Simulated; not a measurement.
Results of PBEsol-D3(BJ) (PAW) for AlB2-type AlB2.

Run with plane-wave cutoff 520 eV, 24×24×18 k mesh (along the axes of the cell as run), Fermi–Dirac smearing 0.05 eV, scalar-relativistic PAW data made under PBE.

Cell (relaxed at this level):

```xyz
3
Lattice="1.4880 -2.5773 0.0000 1.4880 2.5773 0.0000 0.0000 0.0000 3.2264" Properties=species:S:1:pos:R:3 pbc="T T T"
Al     0.0000     0.0000     0.0000
B      1.4880     0.8591     1.6132
B      1.4880    -0.8591     1.6132
```

**Question.** Estimate the bulk modulus and pressure derivative B′ of the bulk modulus that the calculation returns.

**Answer.** 
- bulk modulus: 194 GPa
- pressure derivative B′ of the bulk modulus: 3.7

The run finds no gap.

Measured, for comparison: bulk modulus 170 ± 1 GPa (300 K, not corrected to a static lattice, Al-deficient sample, Al0.89B2; as tabulated in Loa et al. (2002), arXiv:cond-mat/0206051). Computed (rounded) less measured: bulk modulus +14 %.

Note: the bulk modulus comes from volumes at which shape and atoms were relaxed.
